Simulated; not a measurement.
NiAs-type NiAs, treated with revPBE (plane waves, PAW).

Settings: plane-wave cutoff 520 eV, 18×18×12 k mesh (along the axes of the cell as run), Fermi–Dirac smearing 0.05 eV, no spin polarisation, scalar-relativistic PAW data made under PBE.

A third-order Birch–Murnaghan fit to the energies gives V0 = 14.783 Å³/atom, B0 = 126 GPa, B′ = 4.8.

| V (Å³/atom) | P (GPa) |
|---|---|
| 14.191 | … |
| 14.486 | … |
| 14.782 | 0.01 |
| 15.078 | -2.37 |
| 15.373 | -4.48 |

### Question
Estimate the withheld pressures from this fit; the answers are the runs' own values.

### Answer

- 14.191, P (GPa): 5.66
- 14.486, P (GPa): 2.67

The formula P = (3/2) B0 (x^(7/3) − x^(5/3)) [1 + (3/4)(B′ − 4)(x^(2/3) − 1)] with x = V0/V meets the computed pressures within 0.03 GPa when these rounded values are put in.

Shape and atoms are relaxed at each volume.

Note: the bulk modulus comes from volumes at which shape and atoms were relaxed.

The computed numbers hold no vibrational or temperature effects.
